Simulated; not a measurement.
Step 5 of the relaxation of Ta interstitial in TaAs (I4_1md), charge 0: positions (Å) and forces (eV/Å). All values below come from PBE, PAW (plane waves to 420 eV). 4×4×3 shifted k-points, no spin polarisation. The relaxation began from host sites. No random moves were made, so the site's symmetry is held. Other starts of this defect can end lower.

```
73
Lattice="10.3889 0.0000 0.0000 0.0000 10.3889 0.0000 0.0000 0.0000 11.7340" Properties=species:S:1:pos:R:3:forces:R:3 pbc="T T T"
Ta     0.0000     0.0077     5.8964    0.0000   -0.0091   -0.0622
Ta     0.0000     1.8517     8.6928    0.0000    0.0874   -0.1781
Ta     1.7929     0.0142     3.0416   -0.0861   -0.0829   -0.0136
Ta     1.7706     1.7257     0.0442    0.2184    0.3257    0.1304
As     0.0000    -0.0461     1.2888    0.0000    0.0614    0.3059
As     0.0000     1.7487     3.9459    0.0000   -0.0003   -0.0167
As     2.1822     0.0018     9.6163    0.0756    0.0058   -0.1092
As     1.7688     1.7503     6.7968   -0.0079    0.0176   -0.0056
Ta     0.0000     3.4944     5.8826    0.0000   -0.0475   -0.0614
Ta     0.0000     5.2033     8.8251    0.0000   -0.0063   -0.0801
Ta     1.7291     3.4662     2.9402   -0.0035    0.0071    0.0084
Ta     1.7232     5.1945     0.0113   -0.0017    0.0276    0.0447
As     0.0000     3.4549     0.9767    0.0000    0.0530    0.0120
As     0.0000     5.1987     3.9014    0.0000    0.0087   -0.0090
As     1.7542     3.4730     9.7756   -0.0085    0.0123    0.0230
As     1.7301     5.1971     6.8484   -0.0183    0.0385    0.0005
Ta     0.0000     6.9094     5.8825    0.0000   -0.0291   -0.0147
Ta     0.0000     8.5918     8.7200    0.0000   -0.0590   -0.1291
Ta     1.7265     6.9321     2.9386    0.0086    0.0052    0.0539
Ta     1.7608     8.6724     0.0529    0.1090   -0.2281    0.0440
As     0.0000     6.9301     0.9781    0.0000   -0.0124   -0.0049
As     0.0000     8.6532     3.9543    0.0000    0.0346   -0.1127
As     1.7397     6.9336     9.7824    0.0320   -0.0150    0.0168
As     1.7593     8.6445     6.8035    0.0348    0.0334    0.0138
Ta     3.4674     0.0042     5.8287    0.0565   -0.0066    0.0326
Ta     3.5577     1.8669     8.7321   -0.0519   -0.0133    0.1246
Ta     5.1944     0.0034     2.9783    0.0000    0.0009   -0.1009
Ta     5.1944     1.7303     0.0046    0.0000    0.1057   -0.0832
As     3.4827     0.0060     1.0144   -0.0135   -0.0112   -0.0197
As     3.4867     1.7675     3.9011    0.0098    0.0167    0.0226
As     5.1944     0.0066     9.7192    0.0000   -0.0290   -0.0209
As     5.1944     1.7514     6.7420    0.0000   -0.0209   -0.0306
Ta     3.4637     3.4962     5.8491    0.0149   -0.0157    0.0349
Ta     3.4621     5.2088     8.8160   -0.0257   -0.0294   -0.0792
Ta     5.1944     3.4876     2.9325    0.0000    0.0141    0.0016
Ta     5.1944     5.2011     0.0602    0.0000    0.0342    0.0379
As     3.4739     3.4779     0.9835   -0.0225   -0.0085   -0.0104
As     3.4537     5.2021     3.8849   -0.0054   -0.0033   -0.0006
As     5.1944     3.5295     9.8208    0.0000   -0.0707    0.0058
As     5.1944     5.2018     6.8397    0.0000    0.0056    0.0021
Ta     3.4622     6.9063     5.8527    0.0014    0.0266    0.0360
Ta     3.5516     8.5350     8.7408   -0.0143   -0.0388    0.0122
Ta     5.1944     6.9136     2.9296    0.0000    0.0532    0.0204
Ta     5.1944     8.6662     0.0185    0.0000   -0.0278   -0.1671
As     3.4653     6.9233     0.9823    0.0058   -0.0108   -0.0094
As     3.4797     8.6328     3.9009    0.0369   -0.0178    0.0127
As     5.1944     6.8818     9.8269    0.0000    0.0141    0.0357
As     5.1944     8.6504     6.7503    0.0000    0.0007   -0.0343
Ta     6.9215     0.0042     5.8287   -0.0565   -0.0066    0.0326
Ta     6.8311     1.8669     8.7321    0.0519   -0.0133    0.1246
Ta     8.5960     0.0142     3.0416    0.0861   -0.0829   -0.0136
Ta     8.6183     1.7257     0.0442   -0.2184    0.3257    0.1304
As     6.9062     0.0060     1.0144    0.0135   -0.0112   -0.0197
As     6.9022     1.7675     3.9011   -0.0098    0.0167    0.0226
As     8.2066     0.0018     9.6163   -0.0756    0.0058   -0.1092
As     8.6201     1.7503     6.7968    0.0079    0.0176   -0.0056
Ta     6.9252     3.4962     5.8491   -0.0149   -0.0157    0.0349
Ta     6.9268     5.2088     8.8160    0.0257   -0.0294   -0.0792
Ta     8.6597     3.4662     2.9402    0.0035    0.0071    0.0084
Ta     8.6657     5.1945     0.0113    0.0017    0.0276    0.0447
As     6.9149     3.4779     0.9835    0.0225   -0.0085   -0.0104
As     6.9352     5.2021     3.8849    0.0054   -0.0033   -0.0006
As     8.6347     3.4730     9.7756    0.0085    0.0123    0.0230
As     8.6588     5.1971     6.8484    0.0183    0.0385    0.0005
Ta     6.9267     6.9063     5.8527   -0.0014    0.0266    0.0360
Ta     6.8373     8.5350     8.7408    0.0143   -0.0388    0.0122
Ta     8.6624     6.9321     2.9386   -0.0086    0.0052    0.0539
Ta     8.6281     8.6724     0.0529   -0.1090   -0.2281    0.0440
As     6.9236     6.9233     0.9823   -0.0058   -0.0108   -0.0094
As     6.9092     8.6328     3.9009   -0.0369   -0.0178    0.0127
As     8.6491     6.9336     9.7824   -0.0320   -0.0150    0.0168
As     8.6296     8.6445     6.8035   -0.0348    0.0334    0.0138
Ta     0.0000     0.0699    10.5936    0.0000   -0.2309   -0.0424
```

The cell's energy here lies 0.037 eV above the relaxed end, reached after 8 steps.
